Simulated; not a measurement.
Partial pair distribution functions of a relaxed model of amorphous gallium oxide (Ga₃₆O₅₃), broadened by 0.06 Å; density 4.95 g/cm³. These are PBE, scalar-relativistic without spin-orbit coupling (plane waves to 420 eV, PAW) values and carry that method's errors. The usual formal charges leave 2 electrons over, so the level spacing at the Fermi energy parts defect or band states and needn't be the band gap.

Preparation: random packing, an ab initio melt and quench, and a relaxation. The hot cell started wider than the set density and was brought back towards it in steps. It is a model cell: composition and starting density were chosen by hand, and all elements were melted together. No dispersion term was used. Its density started from a set value of 4.88 and ended at 4.95 g/cm³. Cooling (nominally 230 K/ps over its main leg) ran many orders faster than in experiment, which tends to leave more defects and strain. One small periodic cell is one sample of the glass; other quenches scatter about these values. Volume and shape were free in the relaxation.

| r (Å) | g Ga-O | g Ga-Ga | g O-O |
|---|---|---|---|
| 1.60 | 0.00 | 0.00 | 0.00 |
| 1.70 | 0.32 | 0.00 | 0.00 |
| 1.80 | 3.59 | 0.00 | 0.00 |
| 1.90 | 8.83 | 0.00 | 0.00 |
| 2.00 | 5.55 | 0.00 | 0.00 |
| 2.10 | 1.34 | 0.00 | 0.00 |
| 2.20 | 0.47 | 0.00 | 0.00 |
| 2.30 | 0.32 | 0.00 | 0.00 |
| 2.40 | 0.11 | 0.00 | 0.13 |
| 2.50 | 0.12 | 0.00 | 0.80 |
| 2.60 | 0.14 | 0.00 | 1.10 |
| 2.70 | 0.06 | 0.03 | 1.23 |
| 2.80 | 0.09 | 0.53 | 2.29 |
| 2.90 | 0.20 | 1.45 | 2.96 |
| 3.00 | 0.32 | 1.55 | 2.77 |
| 3.10 | 0.29 | 2.07 | 2.47 |
| 3.20 | 0.29 | 3.31 | 1.90 |
| 3.30 | 0.57 | 3.71 | 1.49 |
| 3.40 | 0.81 | 2.97 | 1.20 |
| 3.50 | 1.17 | 1.71 | 0.91 |
| 3.60 | 1.22 | 1.07 | 0.58 |
| 3.70 | 1.13 | 0.63 | 0.65 |
| 3.80 | 1.12 | 0.66 | 0.80 |
| 3.90 | 1.16 | 0.65 | 0.76 |
| 4.00 | 1.19 | 0.58 | 0.60 |
| 4.10 | 1.27 | 0.36 | 0.40 |
| 4.20 | 1.22 | 0.41 | 0.29 |
| 4.30 | 1.53 | 0.56 | 0.46 |
| 4.40 | 1.67 | 0.59 | 0.55 |
| 4.50 | 1.45 | 0.62 | 0.61 |
| 4.60 | 1.42 | 0.83 | 0.75 |
| 4.70 | 1.40 | 0.66 | 0.68 |
| 4.80 | 1.34 | 0.73 | 0.75 |
| 4.90 | 1.25 | 0.82 | 0.97 |
| 5.00 | 0.99 | 0.85 | 1.20 |
| 5.10 | 0.75 | 0.91 | 1.44 |

Within 2.40 Å each Ga has 4.56 O neighbours on average.
